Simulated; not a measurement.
We consider SiO₂ (Fd-3m, No. 227, 6 atoms in the cell; start mp-8352; a measured phase of this formula has another space group), described by r²SCAN0 (PAW).

Settings: plane-wave cutoff 520 eV, 6×6×6 k mesh, Fermi–Dirac smearing 0.01 eV, scalar-relativistic PAW data made under PBE.

Cell (relaxed with PBEsol):

Space group Fd-3m, origin choice 1 (No. 227); a = b = c = 7.4312 Å, α = β = γ = 90.00°

```tsv
atom	site	symmetry	x	y	z
Si	8b	-43m	0.5000	0.5000	0.5000
O	16d	.-3m	0.6250	0.6250	0.6250
```
(The calculation used a cell of 6 atoms; values per cell refer to that cell.)

### Question
What does this level give for the band gap?

### Answer

- band gap = 8.23 eV (on the SCF k mesh)

Note: cell and atoms aren't relaxed at this level (pressure -4.3 GPa).

Cost on a shared machine: around 80 core-seconds (rough).

A start named mp-… is a Materials Project structure, which need not be a measured phase.
